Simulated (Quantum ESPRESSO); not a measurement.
The steps of a band-structure calculation for the (001) slab of ZrB2 (cut from a parent of space group no. 191; 9 atoms in the cell) with Quantum ESPRESSO.

Method: PBE, GBRV 1.5 ultrasoft (PBE) pseudopotentials (plane waves; Quantum ESPRESSO).

Step 1 (scf):

```fortran
&CONTROL
    calculation = 'scf'
    prefix = 'zrb2'
    outdir = './work'
    pseudo_dir = './'
    tprnfor = .true.
    tstress = .true.
/
&SYSTEM
    ibrav = 0
    nat = 9
    ntyp = 2
    ecutwfc = 40
    ecutrho = 320
    occupations = 'smearing'
    smearing = 'cold'
    degauss = 0.0099958
    nbnd = 39
/
&ELECTRONS
    conv_thr = 1e-10
    mixing_beta = 0.3
/
ATOMIC_SPECIES
Zr    91.2240  zr_pbe_v1.uspp.F.UPF
B     10.8100  b_pbe_v1.4.uspp.F.UPF
ATOMIC_POSITIONS {crystal}
Zr    0.000000000    0.000000000    0.392918000
Zr    0.000000000    0.000000000    0.535694000
Zr    0.000000000    0.000000000    0.678470000
B     0.333333333    0.666666667    0.321530000
B     0.666666667    0.333333333    0.321530000
B     0.333333333    0.666666667    0.464306000
B     0.666666667    0.333333333    0.464306000
B     0.333333333    0.666666667    0.607082000
B     0.666666667    0.333333333    0.607082000
K_POINTS {automatic}
6 6 1  0 0 0
CELL_PARAMETERS {angstrom}
   3.240056112     0.000000000     0.000000000
  -1.620028056     2.805970903     0.000000000
   0.000000000     0.000000000    24.881000000
```

Step 2 (bands):

```fortran
&CONTROL
    calculation = 'bands'
    prefix = 'zrb2'
    outdir = './work'
    pseudo_dir = './'
    verbosity = 'high'
/
&SYSTEM
    ibrav = 0
    nat = 9
    ntyp = 2
    ecutwfc = 40
    ecutrho = 320
    occupations = 'smearing'
    smearing = 'cold'
    degauss = 0.0099958
    nbnd = 39
/
&ELECTRONS
    conv_thr = 1e-10
    startingwfc = 'random'
    diago_thr_init = 1.0d-6
    diagonalization = 'cg'
/
ATOMIC_SPECIES
Zr    91.2240  zr_pbe_v1.uspp.F.UPF
B     10.8100  b_pbe_v1.4.uspp.F.UPF
ATOMIC_POSITIONS {crystal}
Zr    0.000000000    0.000000000    0.392918000
Zr    0.000000000    0.000000000    0.535694000
Zr    0.000000000    0.000000000    0.678470000
B     0.333333333    0.666666667    0.321530000
B     0.666666667    0.333333333    0.321530000
B     0.333333333    0.666666667    0.464306000
B     0.666666667    0.333333333    0.464306000
B     0.333333333    0.666666667    0.607082000
B     0.666666667    0.333333333    0.607082000
K_POINTS {crystal_b}
4
  0.00000000   0.00000000   0.00000000  11  ! G
  0.50000000   0.00000000   0.00000000   6  ! M
  0.33333333   0.33333333   0.00000000  13  ! K
  0.00000000   0.00000000   0.00000000   1  ! G
CELL_PARAMETERS {angstrom}
   3.240056112     0.000000000     0.000000000
  -1.620028056     2.805970903     0.000000000
   0.000000000     0.000000000    24.881000000
```

Step 3 (bands.x):

```fortran
&BANDS
    prefix = 'zrb2'
    outdir = './work'
    filband = 'bands.dat'
    lsym = .false.
/
```

Output of bands (abridged):

```
     Atomic positions and unit cell read from directory:
     ./work/zrb2.save/

     Message from routine setup:
     using ibrav=0 with symmetry is DISCOURAGED, use correct ibrav instead
     G-vector sticks info
     --------------------
     sticks:   dense  smooth     PW     G-vecs:    dense   smooth      PW
     Sum         823     421    121               147549    52305    8841

     bravais-lattice index     =            0
   [... lines left out ...]
     unit-cell volume          =    1526.5117 (a.u.)^3
   [... lines left out ...]

     Dense  grid:   147549 G-vectors     FFT dimensions: (  36,  36, 270)

     Smooth grid:    52305 G-vectors     FFT dimensions: (  25,  25, 192)

     The potential is recalculated from file :
     ./work/zrb2.save/charge-density

     negative rho (up, down):  1.905E-01 0.000E+00

     Band Structure Calculation
     CG style diagonalization

     ethr =  1.00E-06,  avg # of iterations = 31.4

     End of band structure calculation

          k = 0.0000 0.0000 0.0000 (  6551 PWs)   bands (ev):

   -45.6181 -45.0810 -44.9458 -23.9042 -23.4182 -23.2209 -23.2209 -23.2004
   -22.7760 -22.7760 -22.6254 -22.6254  -8.4271  -7.5649  -6.1963  -2.5151
    -1.0318   0.6534   1.2934   1.2934   1.9655   1.9655   2.2971   3.1471
     3.4102   3.4102   3.8679   4.2240   4.2240   4.7999   4.7999   5.1509
     5.2455   5.2455   6.2258   6.2258   6.5186   6.5187   7.4040

          k = 0.0455 0.0262 0.0000 (  6517 PWs)   bands (ev):

   -45.6164 -45.0793 -44.9440 -23.9017 -23.4148 -23.2355 -23.2242 -23.1973
   -22.7921 -22.7795 -22.6413 -22.6289  -8.3909  -7.5394  -6.1731  -2.4654
    -0.9961   0.6890   1.1545   1.2779   1.7675   1.8769   2.2740   3.1157
     3.1690   3.2859   3.7938   4.3175   4.3280   4.7661   4.8945   5.0902
     5.2820   5.4203   6.1887   6.2707   6.5722   6.6107   7.3042

   [... 29 blocks of this kind left out ...]
```

Output of bands.x (abridged):

```
     Reading xml data from directory:

     ./work/zrb2.save/

     G-vector sticks info
     --------------------
     sticks:   dense  smooth     PW     G-vecs:    dense   smooth      PW
     Sum         823     421    121               147549    52305    8841

     negative rho (up, down):  1.905E-01 0.000E+00
     Reading collected, re-writing distributed wavefunctions
     high-symmetry point:  0.0000 0.0000 0.0000   x coordinate   0.0000
     high-symmetry point:  0.5000 0.2887 0.0000   x coordinate   0.5774
     high-symmetry point:  0.3333 0.5774 0.0000   x coordinate   0.9107
     high-symmetry point:  0.0000 0.0000 0.0000   x coordinate   1.5774

     Plottable bands (eV) written to file bands.dat.gnu
     Bands written to file bands.dat

   JOB DONE.
```

The starting cell comes from a database of computed structures (which also holds hypothetical and non-ambient phases and stackings), without a prior relaxation at this level. The slab is cut from that crystal, and its faces are unrelaxed. Its lattice was rescaled in the plane by a random factor within 2.5 % of one. Spin polarisation is off, though cut faces can carry moments; the slab shows no gap. The two faces of this cut differ, and no dipole correction was used.
